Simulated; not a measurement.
What uniaxial strain ε_zz = +1.80 % does to GaN

Base system: GaN in the wurtzite structure (space group P6_3mc, No. 186; a = 3.152 Å, c = 5.138 Å). Axes: x lies along a and z along c of the hexagonal cell.

The change: the cell is stretched by 1.80 % along z with no lateral relaxation, atoms relaxed at fixed cell.

The values are results of LDA, no spin-orbit coupling, not measurements. k-mesh 12×12×7 (Γ-centred); smearing 0.05 eV (Fermi–Dirac).

- Volume per atom = 11.25 Å³ (base 11.05 Å³)
- Space group = P6_3mc (No. 186) (base P6_3mc (No. 186))
- Shortest interatomic distance = 1.936 Å (base 1.927 Å)
- Energy relative to the base (free energy F) = +4.5 meV/atom
- Pressure (mean of the normal stresses, compression positive) = -3.48 GPa (base 0.00 GPa)
- Band gap = 1.94 eV (base 2.13 eV)
- Gap character = direct at Γ (base direct at Γ)
- Electron mass = 0.16 mₑ along z, 0.19 mₑ across (at Γ) (base 0.18 mₑ along c, 0.20 mₑ across (at Γ))
- Valence-band top at Γ (three highest levels, from the VBM) = 0.00, 0.00, -0.16 eV (base 0.00, 0.00, -0.05 eV)
- Stress (xx, yy, zz, yz, xz, xy; compression positive) = (-1.65, -1.65, -7.14, 0.00, 0.00, 0.00) GPa

Final structure:

```
GaN
1.0
    3.15179     0.00000     0.00000
   -1.57589     2.72953     0.00000
    0.00000     0.00000     5.23083
Ga N
2 2
Cartesian
  0.00000   1.81969   0.00867
  1.57589   0.90984   2.62409
  0.00000   1.81969   1.96335
  1.57589   0.90984   4.57877
```

Cost of the whole job for the changed cell (relaxation, final SCF and bands): about 23 core-seconds (a rough figure).

Effective masses come from finite differences of ±0.01 Å⁻¹. No phonon test of stability was made.
